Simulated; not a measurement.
Base system: CdGa$_{2}$Se$_{4}$ (space group I-4, No. 82; a = 5.868 Å, c = 10.979 Å). Axes: x, y, z lie along a, b, c of the conventional cell.

Method: PBE, PAW, 420 eV (without spin-orbit coupling).

Before the change:

The shortest interatomic distance is 245.5 pm and the valence-band top at Γ is 0.00, 0.00, -0.08 eV.

One thing is altered: the cell is compressed by 3.00 % along x with no lateral relaxation, atoms relaxed at fixed cell.

Problem. Predict the new shortest interatomic distance and valence-band top at Γ.

Solution. The shortest interatomic distance decreases by 1.3 pm to 244.2 pm; the valence-band top at Γ (three highest levels, from the VBM) goes from 0.00, 0.00, -0.08 eV to 0.00, -0.11, -0.20 eV.

The levels and masses belong to the bands next to the band gap. The cells carry an imposed strain or load. Stability against distortions was not tested.
